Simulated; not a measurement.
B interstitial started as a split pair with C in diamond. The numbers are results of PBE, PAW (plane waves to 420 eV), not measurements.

Input file:

Input:
```yaml
crystal:
  lattice:
    - [7.1430996, 0.0, 0.0]
    - [0.0, 7.1430996, 0.0]
    - [0.0, 0.0, 7.1430996]
  atoms:
    - { symbol: C, position: [0.0038723777, 0.2442587189, 0.248757875] }
    - { symbol: C, position: [0.1549059301, 0.1396639895, 0.1421265674] }
    - { symbol: C, position: [0.1287753455, 0.3763991017, 0.375885171] }
    - { symbol: C, position: [0.2612816965, -0.002812472, 0.2555622179] }
    - { symbol: C, position: [0.2632783293, 0.2542776425, 0.0034624147] }
    - { symbol: C, position: [0.37533818, 0.1210795232, 0.3811982125] }
    - { symbol: C, position: [0.3732747821, 0.380442792, 0.1234740042] }
    - { symbol: C, position: [0.0021837154, -0.0026950077, 0.4969545991] }
    - { symbol: C, position: [-0.0016990952, 0.2524135743, 0.7524821518] }
    - { symbol: C, position: [0.1268111051, 0.1188622211, 0.6263144225] }
    - { symbol: C, position: [0.1276397032, 0.3781001967, 0.877166954] }
    - { symbol: C, position: [0.2585962224, -0.0061862373, 0.7418596447] }
    - { symbol: C, position: [0.2495104526, 0.2502055015, 0.5020400144] }
    - { symbol: C, position: [0.3770769316, 0.1229451018, 0.8751327912] }
    - { symbol: C, position: [0.3741780227, 0.3755793028, 0.6256472362] }
    - { symbol: C, position: [0.0022544879, 0.4970332958, -0.0027339669] }
    - { symbol: C, position: [-0.0066154607, 0.7529166164, 0.2447259495] }
    - { symbol: C, position: [0.1276154055, 0.6300780823, 0.123088343] }
    - { symbol: C, position: [0.125190084, 0.8718671311, 0.3750129196] }
    - { symbol: C, position: [0.2483540232, 0.5013877066, 0.250747905] }
    - { symbol: C, position: [0.2576050472, 0.7450063841, -0.0054045017] }
    - { symbol: C, position: [0.3731814157, 0.6246407624, 0.3751019809] }
    - { symbol: C, position: [0.3767503075, 0.877048208, 0.1291010898] }
    - { symbol: C, position: [0.0004603708, 0.5001331967, 0.5002594673] }
    - { symbol: C, position: [-0.0008207466, 0.74996634, 0.7551026285] }
    - { symbol: C, position: [0.1191855903, 0.623476431, 0.6264154199] }
    - { symbol: C, position: [0.1559521577, 0.8619262021, 0.8655120327] }
    - { symbol: C, position: [0.2485082383, 0.4986546084, 0.7495715278] }
    - { symbol: C, position: [0.249130031, 0.7499653143, 0.4997107075] }
    - { symbol: C, position: [0.3766736759, 0.6239486035, 0.8784569324] }
    - { symbol: C, position: [0.3778395808, 0.877844223, 0.6164403692] }
    - { symbol: C, position: [0.4964076335, 0.0025817089, 0.0034280185] }
    - { symbol: C, position: [0.498328264, 0.2516455063, 0.2525127142] }
    - { symbol: C, position: [0.6185180759, 0.1322194621, 0.1284097725] }
    - { symbol: C, position: [0.6255600272, 0.3757101348, 0.3761750198] }
    - { symbol: C, position: [0.7392147484, 0.0002176828, 0.25267516] }
    - { symbol: C, position: [0.738627665, 0.2589668307, -0.0055696754] }
    - { symbol: C, position: [0.8715485725, 0.1244211854, 0.3705446105] }
    - { symbol: C, position: [0.87596647, 0.3730202083, 0.1285015477] }
    - { symbol: C, position: [0.4996487007, 0.0007290148, 0.5006257495] }
    - { symbol: C, position: [0.5006325715, 0.2524688276, 0.7486314671] }
    - { symbol: C, position: [0.6209303818, 0.1266052172, 0.6255877564] }
    - { symbol: C, position: [0.6222628091, 0.374722309, 0.8739619632] }
    - { symbol: C, position: [0.7376086966, 0.0050780545, 0.7402600832] }
    - { symbol: C, position: [0.7499977002, 0.2493732231, 0.4987175271] }
    - { symbol: C, position: [0.8437130328, 0.1329200792, 0.8642641006] }
    - { symbol: C, position: [0.873075948, 0.3785198429, 0.6284057801] }
    - { symbol: C, position: [0.4998551546, 0.5007716976, 0.0004274617] }
    - { symbol: C, position: [0.5001554816, 0.7482521393, 0.2512675259] }
    - { symbol: C, position: [0.6260740126, 0.622266196, 0.1249676262] }
    - { symbol: C, position: [0.6252609554, 0.8737586169, 0.3767455987] }
    - { symbol: C, position: [0.7494329186, 0.4993605794, 0.2500209113] }
    - { symbol: C, position: [0.7423033974, 0.7467015006, 0.0000157796] }
    - { symbol: C, position: [0.870886153, 0.6236023839, 0.3772411375] }
    - { symbol: C, position: [0.8421659726, 0.8668159382, 0.1321140152] }
    - { symbol: C, position: [0.4995543773, 0.4993616177, 0.5000996354] }
    - { symbol: C, position: [0.4984306337, 0.7485851774, 0.7478948719] }
    - { symbol: C, position: [0.6248258579, 0.6246169442, 0.6249327936] }
    - { symbol: C, position: [0.6213822919, 0.8685178035, 0.8709711798] }
    - { symbol: C, position: [0.7496663062, 0.5014306294, 0.7498703334] }
    - { symbol: C, position: [0.7505306442, 0.750529701, 0.5006668638] }
    - { symbol: C, position: [0.8711548477, 0.6227537122, 0.87713725] }
    - { symbol: C, position: [0.872563841, 0.8724567951, 0.6278100072] }
    - { symbol: C, position: [-0.0945220235, -0.0048265239, 0.0012457106] }
    - { symbol: B, position: [0.0914390085, -0.0047661182, 0.0003316873] }
  host:
    repeats: [2, 2, 2]
    atoms:
      - { symbol: C, position: [0.0, 0.0, 0.0] }
      - { symbol: C, position: [0.0, 0.5, 0.5] }
      - { symbol: C, position: [0.25, 0.25, 0.25] }
      - { symbol: C, position: [0.25, 0.75, 0.75] }
      - { symbol: C, position: [0.5, 0.0, 0.5] }
      - { symbol: C, position: [0.5, 0.5, 0.0] }
      - { symbol: C, position: [0.75, 0.25, 0.75] }
      - { symbol: C, position: [0.75, 0.75, 0.25] }
basis:
  ecutwfc: 420
  ecutrho_ratio: 4
  xc_grid: 2
kpoints:
  mp_grid: { grid: [2, 2, 2], shift: [0.5, 0.5, 0.5] }
hamiltonian:
  xc: pbe
  dispersion: none
  pseudopotentials: { kind: paw }
total_charge: 1
scf:
  n_extra_bands: 10
  occupations: { method: fermi_dirac, width: 0.01 }
relax:
  f_tol: 0.02
  max_steps: 90
checkpoint:
  write: qp1m0.run
  write_every: 1000
output:
  forces: true
  charged_corrections:
    epsilon: 5.849
    static_epsilon: 5.849
    defect_position: [0.0, 0.0, 0.0]
```

Output (later SCF tables left out, long numbers rounded):

```
Relaxation: its limit of steps is 90 (relax.max_steps)
WARN dft: RAYON_NUM_THREADS=4 ignored (pool sized by the plan → 4); use --threads N
Pseudopotentials: kind: paw
Pseudopotential: C, paw, valence charge 4
Pseudopotential: B, paw, valence charge 3
Functional definition: PBE
Crystal: 65 atoms, lattice volume = 364.469 Å³
Basis set: ecut = 420 eV, 7123 PW (Γ), exchange–correlation on 96×96×96 points (8 copies of the dense FFT grid, shifted against one another)
Bands: 139, of which v1, the nominal top of the filled ones, is band 129 counted from 1 (128 counted from 0)
Symmetry: 1 space group operations
Space group: P1 (ITA 1), of the structure as read, at distance tolerance 7.1e-5 Å
k-points: 4 of 8 (time reversal used)
Initial density: superposition of atomic densities (neutral atoms scaled as one to the charged cell's electrons …
Initial wavefunctions: pseudopotential atomic-orbital guess
Eigensolver: davidson
Functional: x = pbe(κ = 0.804, μ = 0.219515), c = pbe(β = 0.066725)
SCF iter   1: F=—  HF=-16210.253105 eV  |F-HF|=—  |Δ(HF+E_count)|=         —  Δρ=1.29e-2  dr2=9.45e-1  ethr=1.77e-3  ⟨swp⟩=6.0  Hψ=2743  notcnv=0
all-band conjugate gradients solve this SCF's bands
preconditioner: auto → Resta (q_TF=auto, 2.576 Å⁻¹)
SCF iter   2: F=—  HF=-16210.063467 eV  |F-HF|=—  |Δ(HF+E_count)|=   1.90e-1  Δρ=5.85e-3  dr2=1.55e-1  ethr=3.66e-4  ⟨swp⟩=3.0  Hψ=906  notcnv=0  defer=15
SCF iter   3: F=—  HF=-16210.029240 eV  |F-HF|=—  |Δ(HF+E_count)|=   3.42e-2  Δρ=1.64e-3  dr2=8.25e-3  ethr=6.01e-5  ⟨swp⟩=3.0  Hψ=819  notcnv=0  defer=15
SCF iter   4: F=—  HF=-16210.029688 eV  |F-HF|=—  |Δ(HF+E_count)|=   4.49e-4  Δρ=2.98e-4  dr2=2.73e-4  ethr=3.20e-6  ⟨swp⟩=2.0  Hψ=991  notcnv=0  defer=15
SCF iter   5: F=—  HF=-16210.029758 eV  |F-HF|=—  |Δ(HF+E_count)|=   6.98e-5  Δρ=9.06e-5  dr2=2.05e-5  ethr=1.06e-7  ⟨swp⟩=2.0  Hψ=1057  notcnv=0  defer=15
SCF iter   6: F=-16210.029768 eV  HF=-16210.029768 eV  |F-HF|=4.43e-8  |Δ(HF+E_count)|=   9.75e-6  Δρ=2.01e-5  dr2=1.11e-6  ethr=3.88e-9  ⟨swp⟩=4.0  Hψ=1837  notcnv=0
SCF 1 converged in 6 iterations: F = -16210.029768 eV  dr2 = 1.11e-6
relax step   1: F+E_penalty+E_count = -16210.02976780 eV  Δ(F+E_penalty+E_count) = +0.000e0 eV  max|allowed force component| = 2.616e0 eV/Å  Δτ_max = 0.0000 Å  (6 SCF iters, dr2 threshold 1.00e-5 eV, accepted)
relax step   2: F+E_penalty+E_count = -16211.34692163 eV  Δ(F+E_penalty+E_count) = -1.317e0 eV  max|allowed force component| = 1.376e0 eV/Å  Δτ_max = 0.0464 Å  (5 SCF iters, dr2 threshold 1.00e-4 eV, accepted)
relax step   3: F+E_penalty+E_count = -16211.59769773 eV  Δ(F+E_penalty+E_count) = -2.508e-1 eV  max|allowed force component| = 9.863e-1 eV/Å  Δτ_max = 0.0706 Å  (5 SCF iters, dr2 threshold 1.00e-4 eV, accepted)
relax step   4: F+E_penalty+E_count = -16211.63565624 eV  Δ(F+E_penalty+E_count) = -3.796e-2 eV  max|allowed force component| = 1.855e-1 eV/Å  Δτ_max = 0.0338 Å  (4 SCF iters, dr2 threshold 1.00e-4 eV, accepted)
relax step   5: F+E_penalty+E_count = -16211.63861856 eV  Δ(F+E_penalty+E_count) = -2.962e-3 eV  max|allowed force component| = 8.887e-2 eV/Å  Δτ_max = 0.0047 Å  (4 SCF iters, dr2 threshold 2.15e-6 eV, accepted)
relax step   6: F+E_penalty+E_count = -16211.63871766 eV  Δ(F+E_penalty+E_count) = -9.910e-5 eV  max|allowed force component| = 1.372e-2 eV/Å  Δτ_max = 0.0014 Å  (3 SCF iters, dr2 threshold 4.94e-7 eV, accepted)
relax step   7: F+E_penalty+E_count = -16211.63871770 eV  Δ(F+E_penalty+E_count) = -3.622e-8 eV  max|allowed force component| = 1.418e-2 eV/Å  Δτ_max = 0.0000 Å  (3 SCF iters, accepted)
NSCF: frozen V_eff on 4 k-points
the band table was solved once a step of the walk had ended and its energy, with any forces and stress, was formed, with the checks that follow a solve (2303 …
SCF converged after 3 iterations
Stability not checked: this state was not tested for a lower state beside it, because too few of the mixer's solves of this state at the end of the SCF gave a …
Free energy (F): -16211.638718 eV
Harris-Foulkes:  -16211.638718 eV  (|F-HF|=1.71e-10)
Internal energy: -16211.638718 eV  (E = F + TS)
E sigma→0 (E₀):  -16211.638718 eV
Fermi energy:    13.956687 eV
--- Per-component energies (eV) ---
  E_band       = 1150.956886
  E_kinetic    = 5965.621108
  E_local      = -3950.546320  (includes V_loc(G=0)·N_el)
  E_nonlocal   = 1724.794962
  E_hartree    = 873.030200
  E_xc         = -3146.533200
  E_vxc        = -3904.239002  (∫ρ·V_xc dr)
  E_paw        = -6430.307738  (= ΣΔE_a)
  E_vpaw       = -430.734927  (= ΣTr[D̂ρ^β])
  E_aug_tail   = 0.000549  (compensation charges beyond the density's cutoff)
  E_ewald      = -11247.698279
  E_smearing   = -0.000000  (= −TS)
  E_closure    = 0.000000  (closes the sum)
  E_deformation_potential = 21.851508  (in the stress; not in F)
  Σ components = -16211.638718   (vs F -16211.638718, Δ=0.00e0)
  [band-id]    e_kinetic+e_local+e_nonlocal+2·e_hartree+e_vxc+e_vpaw+e_augmentation_tail = 1150.956770   (vs E_band 1150.956886, Δ=-1.15e-4)
--- Forces (eV/Å), atoms counted from 1 ---
  atom   1  C     -0.00073651    -0.00157890    -0.00152451
  atom   2  C      0.00508075     0.00287759     0.00455817
  atom   3  C     -0.00005386    -0.00034521    -0.00032940
  atom   4  C     -0.00179341    -0.00079649     0.00012809
  atom   5  C     -0.00274430    -0.00071479    -0.00137352
  atom   6  C      0.00045166     0.00021794    -0.00012984
  atom   7  C      0.00037180    -0.00017911     0.00063023
  atom   8  C     -0.00012182     0.00022097    -0.00052062
  atom   9  C     -0.00256129    -0.00093629    -0.00015479
  atom  10  C     -0.00122986     0.00012313     0.00067443
  atom  11  C     -0.00032610    -0.00066695     0.00078016
  atom  12  C     -0.00233376     0.00072610     0.00157430
  atom  13  C     -0.00015034    -0.00027936    -0.00029591
  atom  14  C      0.00162334     0.00090003    -0.00009374
  atom  15  C      0.00029698     0.00028406     0.00039949
  atom  16  C     -0.00008975    -0.00037196     0.00036282
  atom  17  C     -0.00152086     0.00008798    -0.00105386
  atom  18  C     -0.00090299     0.00066876    -0.00041726
  atom  19  C     -0.00001212     0.00125365    -0.00070042
  atom  20  C     -0.00019957    -0.00018441     0.00004228
  atom  21  C     -0.00138791     0.00073573     0.00047430
  atom  22  C      0.00026498     0.00048622     0.00024434
  atom  23  C      0.00086048    -0.00032793     0.00095285
  atom  24  C     -0.00016791     0.00006203    -0.00023370
  atom  25  C      0.00075965    -0.00148045    -0.00137121
  atom  26  C     -0.00154875     0.00027363     0.00016491
  atom  27  C      0.00020853    -0.00150974    -0.00002048
  atom  28  C      0.00000729     0.00010227     0.00019754
  atom  29  C     -0.00010939    -0.00016514    -0.00006752
  atom  30  C      0.00086672    -0.00032307    -0.00033548
  atom  31  C      0.00072002    -0.00077856    -0.00008873
  atom  32  C      0.00140204    -0.00044546    -0.00002032
  atom  33  C      0.00087316    -0.00022752    -0.00011264
  atom  34  C      0.00136670    -0.00014895    -0.00027854
  atom  35  C      0.00073907     0.00019831     0.00018578
  atom  36  C      0.00163818     0.00048301     0.00094685
  atom  37  C      0.00159290     0.00116821     0.00058499
  atom  38  C      0.00023180    -0.00001464    -0.00105900
  atom  39  C     -0.00007277    -0.00136896    -0.00012232
  atom  40  C     -0.00006839     0.00097247    -0.00001748
  atom  41  C      0.00008913    -0.00060967     0.00033470
  atom  42  C     -0.00050007    -0.00151636     0.00042661
  atom  43  C      0.00017203     0.00002690     0.00067204
  atom  44  C      0.00107939     0.00096334     0.00320685
  atom  45  C      0.00013712    -0.00038837    -0.00035623
  atom  46  C      0.00308747     0.00013366     0.00146366
  atom  47  C      0.00048534     0.00002209     0.00041200
  atom  48  C     -0.00013983    -0.00009458     0.00000558
  atom  49  C     -0.00011724     0.00034148    -0.00060488
  atom  50  C     -0.00045865     0.00078545    -0.00112887
  atom  51  C      0.00026917     0.00028160    -0.00027485
  atom  52  C      0.00032781    -0.00062033    -0.00040872
  atom  53  C      0.00109625     0.00336308     0.00102065
  atom  54  C      0.00013259     0.00072388    -0.00013848
  atom  55  C      0.00532138     0.00290652    -0.00129520
  atom  56  C     -0.00005964     0.00005019     0.00030696
  atom  57  C     -0.00043929    -0.00041023    -0.00030197
  atom  58  C     -0.00060541    -0.00031307    -0.00027621
  atom  59  C      0.00202762     0.00035372     0.00006565
  atom  60  C      0.00014520    -0.00151330     0.00039926
  atom  61  C      0.00035292     0.00032150    -0.00123552
  atom  62  C      0.00039685     0.00087712    -0.00026201
  atom  63  C      0.00016697    -0.00012190     0.00109515
  atom  64  C     -0.01417777    -0.00855857    -0.00971607
  atom  65  B     -0.00002357     0.00395919     0.00397426
  max |Σ_I F_I| component: 3.84e-5 eV/Å
--- Charged-cell corrections in eV (Makov–Payne, q = +1.000 e, ε = 5.849) ---
  F (periodic)     = -16211.638718  (uncorrected; the corrections below are reported, never added to it)
  E_corr1          = +0.488943  (monopole, q²α_M/2εL)
  F Makov-Payne    = -16211.149775  (F + E_corr1; no measured alignment; for a localised charge, not one spread in a band: unchecked)
  no potential alignment in this run, which stands beside a crystal …
--- Band table (eV) ---
--- Relaxed structure (7 steps of the walk, 7 accepted, 0 SCFs on fresh bases) ---
  F+E_penalty+E_count = -16211.63871770 eV   max|allowed force component| = 1.418e-2 eV/Å
  atoms:
    - { symbol: C, position: [0.000986, 0.250929, 0.251267] }
    - { symbol: C, position: [0.148702, 0.140070, 0.140392] }
    - { symbol: C, position: [0.123719, 0.376158, 0.376499] }
    - { symbol: C, position: [0.258129, 0.000917, 0.257703] }
    - { symbol: C, position: [0.258139, 0.257374, 0.001257] }
    - { symbol: C, position: [0.377521, 0.125540, 0.379830] }
    - { symbol: C, position: [0.377525, 0.379494, 0.125880] }
    - { symbol: C, position: [-0.001077, -0.000187, 0.500158] }
    - { symbol: C, position: [-0.001756, 0.247620, 0.752357] }
    - { symbol: C, position: [0.124181, 0.123284, 0.625674] }
    - { symbol: C, position: [0.124175, 0.374296, 0.876674] }
    - { symbol: C, position: [0.258168, -0.001307, 0.742564] }
    - { symbol: C, position: [0.248820, 0.250151, 0.501550] }
    - { symbol: C, position: [0.378141, 0.126621, 0.873334] }
    - { symbol: C, position: [0.373723, 0.374899, 0.625060] }
    - { symbol: C, position: [-0.001077, 0.499818, 0.000154] }
    - { symbol: C, position: [-0.001772, 0.752004, 0.247972] }
    - { symbol: C, position: [0.124173, 0.625336, 0.123628] }
    - { symbol: C, position: [0.124167, 0.876330, 0.374633] }
    - { symbol: C, position: [0.248819, 0.501212, 0.250490] }
    - { symbol: C, position: [0.258157, 0.742235, -0.000968] }
    - { symbol: C, position: [0.373721, 0.624720, 0.375239] }
    - { symbol: C, position: [0.378139, 0.872998, 0.126958] }
    - { symbol: C, position: [-0.000464, 0.499807, 0.500156] }
    - { symbol: C, position: [0.001012, 0.748700, 0.749038] }
    - { symbol: C, position: [0.123729, 0.623457, 0.623798] }
    - { symbol: C, position: [0.148775, 0.859513, 0.859836] }
    - { symbol: C, position: [0.248827, 0.498411, 0.749810] }
    - { symbol: C, position: [0.248826, 0.749471, 0.498749] }
    - { symbol: C, position: [0.377539, 0.620123, 0.874425] }
    - { symbol: C, position: [0.377543, 0.874084, 0.620459] }
    - { symbol: C, position: [0.498642, -0.000185, 0.000153] }
    - { symbol: C, position: [0.498385, 0.252052, 0.252393] }
    - { symbol: C, position: [0.619027, 0.127311, 0.127654] }
    - { symbol: C, position: [0.624973, 0.375399, 0.375742] }
    - { symbol: C, position: [0.739439, 0.001150, 0.256855] }
    - { symbol: C, position: [0.739446, 0.256506, 0.001494] }
    - { symbol: C, position: [0.874301, 0.124295, 0.375154] }
    - { symbol: C, position: [0.874302, 0.374815, 0.124638] }
    - { symbol: C, position: [0.499910, -0.000190, 0.500153] }
    - { symbol: C, position: [0.499822, 0.251250, 0.748719] }
    - { symbol: C, position: [0.621827, 0.125195, 0.621803] }
    - { symbol: C, position: [0.621815, 0.378178, 0.874777] }
    - { symbol: C, position: [0.739475, -0.001531, 0.743487] }
    - { symbol: C, position: [0.749666, 0.250051, 0.499798] }
    - { symbol: C, position: [0.849647, 0.131489, 0.868525] }
    - { symbol: C, position: [0.874557, 0.374511, 0.625463] }
    - { symbol: C, position: [0.499910, 0.499813, 0.000153] }
    - { symbol: C, position: [0.499819, 0.748379, 0.251590] }
    - { symbol: C, position: [0.621822, 0.621457, 0.125537] }
    - { symbol: C, position: [0.621810, 0.874435, 0.378524] }
    - { symbol: C, position: [0.749663, 0.499453, 0.250395] }
    - { symbol: C, position: [0.739468, 0.743138, -0.001186] }
    - { symbol: C, position: [0.874554, 0.625111, 0.374862] }
    - { symbol: C, position: [0.849627, 0.868160, 0.131855] }
    - { symbol: C, position: [0.499186, 0.499813, 0.500153] }
    - { symbol: C, position: [0.498405, 0.747576, 0.747916] }
    - { symbol: C, position: [0.624985, 0.624229, 0.624572] }
    - { symbol: C, position: [0.619042, 0.872319, 0.872663] }
    - { symbol: C, position: [0.749671, 0.500187, 0.749924] }
    - { symbol: C, position: [0.749668, 0.749580, 0.500530] }
    - { symbol: C, position: [0.874319, 0.624833, 0.875677] }
    - { symbol: C, position: [0.874319, 0.875334, 0.625172] }
    - { symbol: C, position: [-0.088489, -0.000122, 0.000255] }
    - { symbol: B, position: [0.097263, -0.000251, 8.84156e-05] }
```
